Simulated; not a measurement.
**Effect of tensor shear ε_xy = +0.86 % on Au**

The parent structure is Au in the fcc (Cu type) structure (space group Fm-3m, No. 225; a = 4.158 Å; relaxed with 0.1 eV smearing). Axes: x, y, z lie along the cube axes.

It is then changed as follows: tensor shear ε_xy = +0.86 % (engineering shear γ = 0.0172); the atoms relax in the strained cell.

Computed with PBE (PAW, no spin-orbit coupling). Γ-centred 27×27×27 mesh, Fermi–Dirac width 0.1 eV.

| quantity | base | changed | shift |
|---|---|---|---|
| volume per atom | 17.97 Å³ | 17.97 Å³ | 0.00 Å³ |
| space group | Fm-3m (No. 225) | Immm (No. 71) | – |
| shortest interatomic distance | 2.940 Å | 2.915 Å | -0.025 Å |
| energy relative to the base (free energy F) | 0 meV/atom | +0.3 meV/atom | +0.3 meV/atom |
| pressure (mean of the normal stresses, compression positive) | 0.0 GPa | 0.0 GPa | 0.0 GPa |
| band gap | zero | zero | – |
| stress (xx, yy, zz, yz, xz, xy; compression positive) | – | (0.1, 0.1, 0.0, 0.0, 0.0, -0.4) GPa | – |

Final structure:

```
Au
1.0
    0.01788     2.07894     2.07894
    2.07894     0.01788     2.07894
    2.09682     2.09682     0.00000
Au
1
Cartesian
  0.00000   0.00000   0.00000
```

Cost of the whole job for the changed cell (relaxation, final SCF and bands): about 90 core-seconds (a rough figure).

Stability against distortions was not tested.
